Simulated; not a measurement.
YOBr (P4/nmm, No. 129, 6 atoms in the cell; start mp-768906), treated with PBEsol (PAW).

Numerical settings: plane-wave cutoff 520 eV, 10×10×4 k mesh (along the axes of the cell as run), Fermi–Dirac smearing 0.01 eV, scalar-relativistic PAW data made under PBE.

Cell (relaxed with PBE-D3(BJ)):

```cif
data_Br2O2Y2
_chemical_formula_sum 'Y2 Br2 O2'
_space_group_name_H-M_alt 'P 1'
_space_group_IT_number 1
_cell_length_a 3.83210
_cell_length_b 3.83210
_cell_length_c 8.19453
_cell_angle_alpha 90.000
_cell_angle_beta 90.000
_cell_angle_gamma 90.000
loop_
_space_group_symop_operation_xyz
  'x, y, z'
loop_
_atom_site_label
_atom_site_type_symbol
_atom_site_fract_x
_atom_site_fract_y
_atom_site_fract_z
_atom_site_occupancy
Y1 Y 0.00000 0.50000 0.13809 1
Y2 Y 0.50000 0.00000 0.86191 1
Br1 Br 0.00000 0.50000 0.66252 1
Br2 Br 0.50000 0.00000 0.33748 1
O1 O 0.00000 0.00000 0.00000 1
O2 O 0.50000 0.50000 0.00000 1
```

**Question.** Give the computed band gap.

**Answer.** 
- band gap: 4.27 eV

Note: cell and atoms aren't relaxed at this level (largest force component 0.27 eV/Å, pressure -1.6 GPa).

Spin–orbit coupling is not included.

The computed numbers hold no vibrational or temperature effects.

The result took roughly 60 core-seconds.

A start named mp-… is a Materials Project structure, which need not be a measured phase.
